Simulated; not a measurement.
# Element substitutions in Sn

The reference is Sn (space group I4_1/amd, No. 141; a = 5.947 Å, c = 3.212 Å).

Each row replaces one element on all its sites; cell and atoms are relaxed.

Computed with plane-wave PAW DFT at the PBE level (unnamed code 420 eV), scalar-relativistic without spin-orbit coupling, earlier PAW set.

Problem. The reference has no band gap. Only one of these opens one once relaxed. Which?
A) Sn → Ni
B) Sn → Cd
C) Sn → C
D) Sn → H

Solution. C, Sn → C. Computed: Sn → Ni: zero; Sn → C: 4.13 eV; Sn → Cd: zero; Sn → H: zero

Other magnetic orders, which the real material may have, were not ruled out. Stability against distortions was not tested. As relaxed here, Ni, Cd and H are hypothetical phases, not in the database extracts checked. C and H left the parent's structure type on relaxing and ended in the diamond structure (Fd-3m), so the gap for C is that of diamond.
